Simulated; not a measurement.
```xyz
6
Lattice="4.2788 0.0000 0.0000 -2.1394 3.7055 0.0000 0.0000 0.0000 29.9200" Properties=species:S:1:pos:R:3 pbc="T T T"
Bi     0.0000     2.4703     9.6333
Bi     2.1394     1.2352    11.3919
Bi     0.0000     0.0000    14.0771
Bi     2.1394     1.2352    15.8368
Bi     0.0000     2.4703    18.5287
Bi     2.1394     1.2352    20.2921
```

Values marked by level come from PBE+D3(BJ) (plane waves to 420 eV, PAW); PBE+D3(BJ) with spin-orbit coupling (plane waves to 420 eV, PAW). Geometries and values that name no level are of the first. Values not marked SOC have no spin–orbit coupling. Its k-point mesh 9×9×1, Fermi–Dirac width 0.01 eV. A dipole correction is on. The atoms were relaxed with the cell held fixed.

**Question.** Name the layers and their stacking, and give its gap.

**Answer.** 3 layers of bismuthene, started at antiparallel, shifted by (1/3,2/3) (facing atoms over hollows or bridges; bismuthene a predicted or substrate-bound sheet, here free).
* **step of the vacuum level across the stack (top less bottom)**: -0.08 eV
* **PBE gap over the mesh and listed points off it**: closed
* **PBE+SOC gap at the same geometry**: closed (bands overlap by 0.50 eV)
